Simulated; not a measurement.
Band offsets of CdS less BeTe at a (001) junction, both in the zinc blende type (CdS held in this type, which need not be the stable form) on the lattice of BeTe, plain interfaces, from a 15/5 superlattice relaxed at PBE. r2SCAN ran on the same geometries. HSE06 ran only on the two bulk cells, on coarser meshes, and takes the line-up of the potential across the junction from PBE.

Levels used, each named beside its values: PBE (plane waves to 420 eV, PAW); r2SCAN (plane waves to 500 eV, PAW); HSE06 (plane waves to 420 eV, PAW). Geometries and values that name no level are of the first. No spin–orbit coupling; with elements this heavy it can move edges by tenths of an eV. Its k-point mesh 6×6×1, Fermi–Dirac width 0.01 eV. HSE06 ran on meshes of its own (5×5×4, 5×5×3); its edges and gaps are taken over the mesh and over extra points off it, mostly where PBE has its edges.

| level | valence offset (eV) | conduction offset (eV) | alignment |
|---|---|---|---|
| PBE | -0.86 | -1.92 | type II |
| r2SCAN | -0.97 | -1.94 | type II |
| HSE06 edges, PBE line-up | … | … | … |

Q: Fill in the missing entries.

A: 
- HSE06 edges, PBE line-up, valence offset (eV): -1.05
- HSE06 edges, PBE line-up, conduction offset (eV): -1.77
- HSE06 edges, PBE line-up, alignment: type II

Against the last row, PBE's valence offset differs by +0.19 eV and its conduction offset by -0.15 eV (PBE less that row).
